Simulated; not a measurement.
The complex Ru vacancy + Pd on the Ru site in hcp Ru (the Ru site; Ru 2.72 Å away) and its isolated parts, neutral cells.

Calculation: PBE, PAW (plane waves to 420 eV). Set-up: 48-site cell; 4×4×4 shifted k-points; energies good to tenths of an eV; the relaxation kept the symmetry of the starting site; flagged in the runs: for some of the defects a host that isn't quite at rest in this cell.

| defect | charge | E_f, elements as references (eV) |
|---|---|---|
| Ru vacancy | 0 | 2.78 |
| Pd on the Ru site | 0 | 0.52 |

Task: Is the complex bound, and by how much?

Result: The complex has E_f = 3.06 eV: 2.78 + 0.52 − (3.06) = 0.24 eV, bound in this cell, though the binding is of the order of the accuracy of these energies (tenths of an eV).
